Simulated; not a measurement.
Worked example: self-consistent single point of K (Im-3m, 1 atom in the cell) in the unnamed code.

Computed with LDA (PW92), PAW files made with PBE (plane waves; the unnamed code).

```yaml
crystal:
  lattice:
    - [-2.68084, 2.68084, 2.68084]
    - [2.68084, -2.68084, 2.68084]
    - [2.68084, 2.68084, -2.68084]
  atoms:
    - { symbol: K, position: [0.00000, 0.00000, 0.00000] }
```

Reference input (self-consistent single point, DFT, PBE, plane waves, PAW files): basis.ecutwfc = 420 eV; kpoints.mp_grid.grid = 12 12 12; hamiltonian.xc = pbe; hamiltonian.pseudopotentials = {kind: paw} (the program's default PAW files); scf.occupations.method = fermi_dirac; scf.occupations.width = 0.1 eV. This run's input differs from it in these lines:

Unnamed-code input:
```diff
@@ -14,3 +14,3 @@
 hamiltonian:
-  xc: pbe
+  xc: lda
   pseudopotentials:
```

Output, abridged:

```
SCF iter   1: F=—  HF=-1496.237196 eV  |F-HF|=—  |Δ(HF+E_count)|=         —  Δρ=3.08e-3  dr2=2.50e-3  ethr=1.77e-3  ⟨swp⟩=5.2  Hψ=4731  notcnv=0
all-band conjugate gradients solve this SCF's bands
preconditioner: auto → Kerker (q_TF=auto, 1.907 Å⁻¹)
SCF iter   2: F=—  HF=-1496.236499 eV  |F-HF|=—  |Δ(HF+E_count)|=   6.97e-4  Δρ=1.68e-3  dr2=7.37e-4  ethr=2.78e-5  ⟨swp⟩=1.7  Hψ=1351  notcnv=0
SCF iter   3: F=—  HF=-1496.236473 eV  |F-HF|=—  |Δ(HF+E_count)|=   2.65e-5  Δρ=1.91e-4  dr2=3.46e-5  ethr=8.19e-6  ⟨swp⟩=1.1  Hψ=660  notcnv=0
SCF iter   4: F=—  HF=-1496.236482 eV  |F-HF|=—  |Δ(HF+E_count)|=   9.50e-6  Δρ=9.22e-5  dr2=6.55e-6  ethr=3.84e-7  ⟨swp⟩=2.4  Hψ=975  notcnv=0
SCF iter   5: F=—  HF=-1496.236491 eV  |F-HF|=—  |Δ(HF+E_count)|=   8.11e-6  Δρ=3.80e-5  dr2=1.02e-6  ethr=7.27e-8  ⟨swp⟩=2.2  Hψ=984  notcnv=0
SCF iter   6: F=-1496.236490 eV  HF=-1496.236490 eV  |F-HF|=2.34e-8  |Δ(HF+E_count)|=   3.61e-7  Δρ=5.10e-6  dr2=4.63e-8  ethr=1.11e-9  ⟨swp⟩=2.7  Hψ=2387  notcnv=0
SCF 1 converged in 6 iterations: F = -1496.236490 eV  dr2 = 4.63e-8
Free energy (F): -1496.236490 eV
Internal energy: -1496.209808 eV  (E = F + TS)
E sigma→0 (E₀):  -1496.223149 eV
Entropy (-TS):   -0.026683 eV (-26.683 meV/atom)
Fermi energy:    1.382734 eV
--- Forces (eV/Å), atoms counted from 1 ---
  atom   1  K     -0.00000000     0.00000000    -0.00000000
--- Stress (GPa, compression-positive) ---
       -0.568525      -0.000000       0.000000
        0.000000      -0.568525      -0.000000
       -0.000000      -0.000000      -0.568525
  P = ⅓ Tr σ = -0.5685 GPa (-5.685 kbar)
  The stress holds the Pulay correction. Without it, at fixed plane waves, as pw.x and ABINIT print it: P = -0.5702 GPa
```

The run converged in 6 iterations. Against the reference run the pressure goes from -0.13 to -0.57 GPa.

The starting cell comes from a database of computed structures (which also holds hypothetical and non-ambient phases and stackings), without a prior relaxation at this level. Its lattice was rescaled by a random factor within 2.5 % of one. The unnamed code's pressure includes its estimate of the finite-basis (Pulay) stress.
